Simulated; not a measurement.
# Effect of x(Al) = 0.25, 8 atoms, P-43m on GaN

Start from GaN in the zinc blende structure (space group F-43m, No. 216; a = 4.4979 Å).

The other end (x = 1) is AlN in the zinc blende structure (space group F-43m, No. 216): 10.43 Å³/atom, gap 3.94 eV (indirect, Γ to X); this end may not be an ambient phase.

It is then changed as follows: Al replaces 25.0 % of the Ga, ordered in a cell of 8 atoms (starting symmetry P-43m) and fully relaxed.

Level of theory: r2SCAN/PAW, scalar-relativistic without spin-orbit coupling. Settings: 8×8×8 k-points, 0.05 eV Fermi–Dirac smearing, for the changed cell.

| quantity | base | changed | shift |
|---|---|---|---|
| volume per atom | 11.37 Å³ | 11.13 Å³ | -0.24 Å³ |
| density | 6.11 g/cm³ | 5.45 g/cm³ | -0.66 g/cm³ |
| band gap | 2.17 eV | 2.82 eV | +0.65 eV |
| gap character (in this cell's own zone, which can be folded) | direct at Γ | direct at Γ | – |
| electron mass | 0.17 mₑ (at Γ) | 0.22 mₑ (at Γ) | – |
| hole mass (degenerate bands, along [100]) | 0.18, 0.86, 0.86 mₑ (at Γ) | 0.23, 1.1, 1.1 mₑ (at Γ) | – |
| mixing energy | – | +1 meV/atom | – |
| deviation of the volume from the linear (Vegard-type) interpolation | – | -0.1 % | – |
| apparent bowing parameter b of this ordering, from Eg = [1−x] Eg[0] + x Eg[1] − b x [1−x] with the smallest gaps (direct for GaN, indirect for AlN, so not the bowing of the direct gap) | – | -1.1 eV | – |
| mean first-shell distances | – | Ga–N 1.948 Å (end compound 1.948 Å), Al–N 1.892 Å (end compound 1.892 Å) | – |

Cost of the whole job for the changed cell (relaxation, final SCF and bands): around 70 core-seconds (rough).

Each cell is one ordered arrangement of few atoms, which overstates ordering effects compared with a random alloy. Masses are band curvatures over ±0.01 Å⁻¹ around the edge. Stability against distortions was not tested. This is not the structure that GaN has at room temperature and ambient pressure. This is not the structure that AlN has at room temperature and ambient pressure. Labels are those of the standard path for the cell's own space group.
